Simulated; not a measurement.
PbZrO3 (space group Amm2, No. 38)

```
CELL_PARAMETERS angstrom
      4.13316     0.00000     0.00000
      0.00000     2.94708     3.01216
      0.00000    -2.94708     3.01216
ATOMIC_POSITIONS crystal
  Zr 0.50000 0.50707 0.50707
  Pb 0.00000 0.94805 0.94805
  O  0.50000 0.03067 0.56209
  O  0.50000 0.56209 0.03067
  O  0.00000 0.55911 0.55911
```

The values are results of r2SCAN (plane waves to 500 eV, PAW, no SOC), earlier PAW set, not measurements. k-mesh 8×8×8 (Γ-centred); smearing 0.05 eV (Fermi–Dirac).

| Item | Value |
|---|---|
| Volume per atom | 14.68 Å³ |
| Density | 7.84 g/cm³ |
| Band gap | 3.12 eV, indirect, Z → S |
| Hole mass | 0.35 mₑ along x, 0.96 mₑ along y, 0.91 mₑ along z (Cartesian) |
| Total energy | -3565.889 eV/atom (σ→0; compares only within this code and set-up) |

Spin-orbit coupling, missing from the scalar runs, can matter with Pb. Masses are band curvatures over ±0.01 Å⁻¹ around the edge. This polar five-atom cell is a hypothetical phase: PbZrO3's known low-temperature phase is antiferroelectric (Pbam), with tilted octahedra and a larger cell. No phonon test of stability was made.

The program is a code for electronic structure.
